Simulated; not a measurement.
Take AlN in the zinc blende structure (space group F-43m, No. 216; a = 4.403 Å) as the base. Axes: x, y, z lie along the cube axes.

Computed with an electronic-structure code, PBE, PAW, cutoff 420 eV, no spin-orbit coupling.

Modification: a pure shear with ε_xy = ε_yx = 0.0086, atoms relaxed at fixed cell.

Predict the stress tensor and what it implies for the stiffness.

Stress of the strained cell less that of the base (GPa, compression positive):
```
   0.04   -3.06    0.00
  -3.06    0.04    0.00
   0.00    0.00   -0.02
```

Then −Δσ/γ with γ = 2ε = 0.0172 gives relaxed-ion elastic constants: C66 ≈ 178 GPa.

Stability against distortions was not tested. This is not the structure that AlN has at room temperature and ambient pressure.
